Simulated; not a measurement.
Worked calculations on one periodic cell of amorphous Si32C32: Si32C32, 64 atoms, volume 763.7 Å³, made by a melt-quench on the CHGNet potential and relaxed with DFT. It is a model cell: composition and starting density were chosen by hand, and all elements were melted together. It was annealed by a short run of molecular dynamics. Computed with PBE, scalar-relativistic without spin-orbit coupling (plane waves to 420 eV, PAW). Sampling: a 2×2×2 Γ-centred mesh; Fermi-Dirac width 0.05 eV; no spin polarisation. Its volume was held where the quench left it, its shape was free, and it stands at a mean pressure of -0.8 GPa with stress components up to 0.8 GPa; the relaxation ran on one k-point at (1/4, 1/4, 1/4). Its density went from a set 2.79 to 2.79 g/cm³. The cell is small and was quenched far faster than a real film, so it is one sample of the glass.

Total energies at the same level (extrapolated to zero smearing): the glass cell -28352.255 eV at -0.8 GPa; 6H silicon carbide, relaxed, -5322.9696 eV for 12 atoms.

Task: How much energy would crystallisation to that phase release at 0 K?

Result: Per atom: -28352.255/64 − (-5322.9696/12) = -443.0040 − (-443.5808) = +0.5768 eV. A formula unit has 2 atoms, so this is 2 × 0.5768 = 1.154 eV, or 111 kJ/mol (1 eV = 96.485 kJ/mol). Read it as an upper bound for a slowly cooled glass; no measured value is set beside it.

Four energies for an added electron at PBE on one k-point at (1/4, 1/4, 1/4) (charged cells in a uniform background, spin-polarised): neutral at the neutral geometry -28352.509 eV; charged at the neutral geometry -28342.878 eV; charged and relaxed -28342.968 eV; neutral at the charged geometry -28352.388 eV.

Task: Find the two relaxation energies and their sum, the reorganisation energy.

Result: On charging: -28342.878 − (-28342.968) = 0.090 eV. On discharging: -28352.388 − (-28352.509) = 0.121 eV. The sum is 0.211 eV. The carrier's level spreads over 21 of the 64 atoms' worth, about a third of the cell, with the largest share on one C atom with neighbours C 1.40 Å, C 1.46 Å, Si 1.85 Å (neutral geometry). The values are uncorrected: the image energy of a point charge in this cell, 2.84 × 14.40 / (2 × 9.1) = 2.2 eV before screening, is screened by electrons alone at the fixed geometry and by ions too after relaxing, and the carrier can be spread before it relaxes, so each term can be off by up to that value times 1/ε∞, some tenths of an eV. PBE's self-interaction favours spread-out carriers, so a hybrid can localise more.

Four energies for a hole at PBE on one k-point at (1/4, 1/4, 1/4) (charged cells in a uniform background, spin-polarised): neutral at the neutral geometry -28352.509 eV; charged at the neutral geometry -28360.746 eV; charged and relaxed -28360.850 eV; neutral at the charged geometry -28352.383 eV.

Task: Find the two relaxation energies and their sum, the reorganisation energy.

Result: On charging: -28360.746 − (-28360.850) = 0.104 eV. On discharging: -28352.383 − (-28352.509) = 0.126 eV. The sum is 0.230 eV. The carrier's level spreads over 21 of the 64 atoms' worth, as for the added electron. In a cell this small, neither spread tells a partly localised carrier from a band carrier, whose relaxation energy would shrink as the cell grows. PBE's self-interaction favours spread-out carriers, so a hybrid can localise more.
